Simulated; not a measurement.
One CH2O2 on a slab of composition SnO2 (36 atoms a cell), built from the crystal SnO2 of space group 136, at the in-plane lattice given, started with O 2.0 Å from Sn, as CO + H + HO

Level of theory: PBE (plane waves to 420 eV, PAW).

Slab: 41 atoms; k 3x3x1, smearing 0.025 eV, dipole-corrected; 12 atoms held, the rest relaxed; no symmetry held; no spin, no spin-orbit, no U, no dispersion correction. At the end it is bonded to O + 2 Sn. In PBE it is, or lies within 0.03 eV of, the lowest of the starts that converged.

End structure:

```yaml
crystal:
  lattice:
    - [6.41500, 0.00000, 0.00000]
    - [0.00000, 6.73847, 0.00000]
    - [0.00000, 0.00000, 29.00000]
  atoms:
    - { symbol: Sn, position: [0.25000, 0.25000, 0.32095] }
    - { symbol: Sn, position: [0.00000, 0.75000, 0.32095] }
    - { symbol: O, position: [0.25000, 0.55597, 0.32095] }
    - { symbol: O, position: [0.25000, 0.94403, 0.32095] }
    - { symbol: O, position: [0.00000, 0.25000, 0.27586] }
    - { symbol: O, position: [0.00000, 0.25000, 0.36603] }
    - { symbol: Sn, position: [0.25187, 0.74727, 0.43851] }
    - { symbol: Sn, position: [0.99987, 0.24498, 0.43772] }
    - { symbol: O, position: [0.25177, 0.05174, 0.43645] }
    - { symbol: O, position: [0.25052, 0.44214, 0.44029] }
    - { symbol: O, position: [0.00043, 0.74405, 0.39221] }
    - { symbol: O, position: [0.99891, 0.76042, 0.48300] }
    - { symbol: Sn, position: [0.24270, 0.24263, 0.55738] }
    - { symbol: Sn, position: [0.00057, 0.74248, 0.55303] }
    - { symbol: O, position: [0.24637, 0.54965, 0.54994] }
    - { symbol: O, position: [0.24780, 0.93340, 0.56294] }
    - { symbol: O, position: [0.99867, 0.22346, 0.50888] }
    - { symbol: O, position: [0.00112, 0.26373, 0.60171] }
    - { symbol: Sn, position: [0.75000, 0.25000, 0.32095] }
    - { symbol: Sn, position: [0.50000, 0.75000, 0.32095] }
    - { symbol: O, position: [0.75000, 0.55597, 0.32095] }
    - { symbol: O, position: [0.75000, 0.94403, 0.32095] }
    - { symbol: O, position: [0.50000, 0.25000, 0.27586] }
    - { symbol: O, position: [0.50000, 0.25000, 0.36603] }
    - { symbol: Sn, position: [0.74816, 0.74729, 0.43809] }
    - { symbol: Sn, position: [0.50019, 0.24608, 0.43885] }
    - { symbol: O, position: [0.74827, 0.05169, 0.43607] }
    - { symbol: O, position: [0.74952, 0.44229, 0.44010] }
    - { symbol: O, position: [0.49953, 0.74324, 0.39205] }
    - { symbol: O, position: [0.50115, 0.75722, 0.48484] }
    - { symbol: Sn, position: [0.75754, 0.24215, 0.55796] }
    - { symbol: Sn, position: [0.49907, 0.73841, 0.55781] }
    - { symbol: O, position: [0.75425, 0.55049, 0.55196] }
    - { symbol: O, position: [0.75168, 0.93149, 0.56590] }
    - { symbol: O, position: [0.50141, 0.22781, 0.51250] }
    - { symbol: O, position: [0.49944, 0.26226, 0.60461] }
    - { symbol: O, position: [0.47267, 0.65885, 0.62630] }
    - { symbol: H, position: [0.55177, 0.74398, 0.64688] }
    - { symbol: H, position: [0.49824, 0.39574, 0.61989] }
    - { symbol: C, position: [0.01985, 0.66878, 0.63878] }
    - { symbol: O, position: [0.01422, 0.64093, 0.67723] }
```

- adsorption energy against its elements (graphite, ½ H2(g), ½ O2(g)) = -490 kJ/mol
- change of the step from the bottom to the top vacuum level, against the clean slab = -1.26 eV
- height of the binding atom over the mean of the host atoms within 0.3 Å of the top one = 0.671 Å
- nearest host atoms of the binding atom = Sn at 2.06 Å, O at 2.75 Å, O at 2.75 Å
- largest move of a host atom from the start = 0.38 Å
- note = the adsorbate left its starting site by 0.6 Å
- cost = roughly 29 core-minutes

A negative adsorption energy means that the adsorbate is more stable on the surface than in its reference.
